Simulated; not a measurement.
Start of a relaxation of Rh-slab on HfO2(111)-slab (a run towards one local minimum of the spacing) (with O of the lower layer towards Rh of the upper; HfO2 cut from the cubic fluorite phase, not the stable monoclinic one; layers strained to one cell that compresses both in the plane against their bulk crystals):

```xyz
64
Lattice="6.8992 0.0000 0.0000 -3.4496 5.9749 0.0000 0.0000 0.0000 34.0680" Properties=species:S:1:pos:R:3 pbc="T T T"
O      0.0000     0.0000     9.0000
O     -1.7248     2.9875     9.0000
O      3.4496     0.0000     9.0000
O      1.7248     2.9875     9.0000
Hf     0.0000     1.9916     9.7303
Hf    -1.7248     4.9791     9.7303
Hf     3.4496     1.9916     9.7303
Hf     1.7248     4.9791     9.7303
O      1.7248     0.9958    10.4607
O      0.0000     3.9833    10.4607
O      5.1744     0.9958    10.4607
O      3.4496     3.9833    10.4607
O      0.0000     1.9916    11.9214
O     -1.7248     4.9791    11.9214
O      3.4496     1.9916    11.9214
O      1.7248     4.9791    11.9214
Hf     1.7248     0.9958    12.6517
Hf     0.0000     3.9833    12.6517
Hf     5.1744     0.9958    12.6517
Hf     3.4496     3.9833    12.6517
O      0.0000     0.0000    13.3820
O     -1.7248     2.9875    13.3820
O      3.4496     0.0000    13.3820
O      1.7248     2.9875    13.3820
O      1.7248     0.9958    14.8427
O      0.0000     3.9833    14.8427
O      5.1744     0.9958    14.8427
O      3.4496     3.9833    14.8427
Hf     0.0000     0.0000    15.5731
Hf    -1.7248     2.9875    15.5731
Hf     3.4496     0.0000    15.5731
Hf     1.7248     2.9875    15.5731
O      0.0000     1.9916    16.3034
O     -1.7248     4.9791    16.3034
O      3.4496     1.9916    16.3034
O      1.7248     4.9791    16.3034
Rh     0.0000     0.0000    18.5034
Rh    -0.4928     2.5607    18.5034
Rh    -0.9856     5.1214    18.5034
Rh     1.9712     1.7071    18.5034
Rh     1.4784     4.2678    18.5034
Rh     4.4352     0.8536    18.5034
Rh     3.9424     3.4142    18.5034
Rh     0.4928     1.4226    20.6916
Rh     0.0000     3.9833    20.6916
Rh     2.9568     0.5690    20.6916
Rh     2.4640     3.1297    20.6916
Rh     1.9712     5.6904    20.6916
Rh     4.9280     2.2762    20.6916
Rh    -2.4640     4.8368    20.6916
Rh     1.4784     0.2845    22.8797
Rh     0.9856     2.8452    22.8797
Rh     0.4928     5.4059    22.8797
Rh     3.4496     1.9916    22.8797
Rh     2.9568     4.5523    22.8797
Rh     5.9136     1.1381    22.8797
Rh    -1.4784     3.6988    22.8797
Rh     0.0000     0.0000    25.0679
Rh    -0.4928     2.5607    25.0679
Rh    -0.9856     5.1214    25.0679
Rh     1.9712     1.7071    25.0679
Rh     1.4784     4.2678    25.0679
Rh     4.4352     0.8536    25.0679
Rh     3.9424     3.4142    25.0679
```

Level of theory: PBE+D3(BJ) (plane waves to 420 eV, PAW). No spin–orbit coupling. Its k-point mesh 6×6×1, Fermi–Dirac width 0.05 eV. A dipole correction is on.

Held fixed: the whole cell; x and y of atoms 51, 52, 53, 54, 55, 56, 57, 58, 59, 60, 61, 62, 63, 64 are held; free forces relaxed under 0.02 eV/Å.

Question: What does it relax into, and how much energy is released?

Answer: The energy falls by 2.882 eV, and the end has space group P3, which the start had and the run cannot lower; the largest move of an atom within the cell is 0.611 Å (O1).

```xyz
64
Lattice="6.8992 0.0000 0.0000 -3.4496 5.9749 0.0000 0.0000 0.0000 34.0680" Properties=species:S:1:pos:R:3 pbc="T T T"
O      0.0000     0.0000     8.3886
O     -1.8263     2.9289     8.5238
O      3.4496     0.1171     8.5238
O      1.8263     2.9289     8.5238
Hf     0.0000     1.9806     9.3559
Hf    -1.7344     4.9846     9.3559
Hf     3.4496     1.9916     9.3651
Hf     1.7344     4.9847     9.3559
O      1.5912     0.9186    10.2487
O      0.0000     3.9833     9.8853
O      5.3081     0.9187    10.2487
O      3.4496     4.1376    10.2487
O      0.0001     2.1855    11.6769
O     -1.5569     4.8821    11.6769
O      3.4496     1.9916    11.4858
O      1.5569     4.8822    11.6769
Hf     1.7142     0.9916    12.4037
Hf     0.0000     3.9833    12.5868
Hf     5.1834     0.9888    12.4037
Hf     3.4513     3.9945    12.4037
O      0.0000     0.0000    12.8851
O     -1.8990     2.8830    13.3568
O      3.4463     0.2031    13.3568
O      1.9024     2.8888    13.3568
O      1.5045     0.8791    14.9183
O      0.0000     3.9833    14.6116
O      5.3857     0.8633    14.9183
O      3.4587     4.2325    14.9183
Hf     0.0000     0.0000    16.1054
Hf    -1.7463     2.9749    15.5014
Hf     3.4495     0.0248    15.5014
Hf     1.7464     2.9751    15.5014
O     -0.0335     2.2490    16.5206
O     -1.4851     4.8794    16.5206
O      3.4496     1.9916    16.1604
O      1.5187     4.8214    16.5206
Rh     0.0000     0.0000    18.7663
Rh    -0.4894     2.5388    18.5952
Rh    -1.0063     5.1294    18.5952
Rh     1.9745     1.7091    18.7581
Rh     1.4957     4.2817    18.5952
Rh     4.4319     0.8554    18.7581
Rh     3.9425     3.4104    18.7581
Rh     0.4962     1.4256    20.9469
Rh     0.0000     3.9833    20.8452
Rh     2.9532     0.5585    20.9135
Rh     2.4567     3.1381    20.9135
Rh     1.9669     5.6918    20.9469
Rh     4.9389     2.2783    20.9135
Rh    -2.4631     4.8324    20.9469
Rh     1.4784     0.2845    23.1266
Rh     0.9856     2.8452    23.1185
Rh     0.4928     5.4059    23.1185
Rh     3.4496     1.9916    23.1335
Rh     2.9568     4.5523    23.1266
Rh     5.9136     1.1381    23.1266
Rh    -1.4784     3.6988    23.1185
Rh     0.0000     0.0000    25.3461
Rh    -0.4928     2.5607    25.3291
Rh    -0.9856     5.1214    25.3291
Rh     1.9712     1.7071    25.3374
Rh     1.4784     4.2678    25.3291
Rh     4.4352     0.8536    25.3374
Rh     3.9424     3.4142    25.3374
```
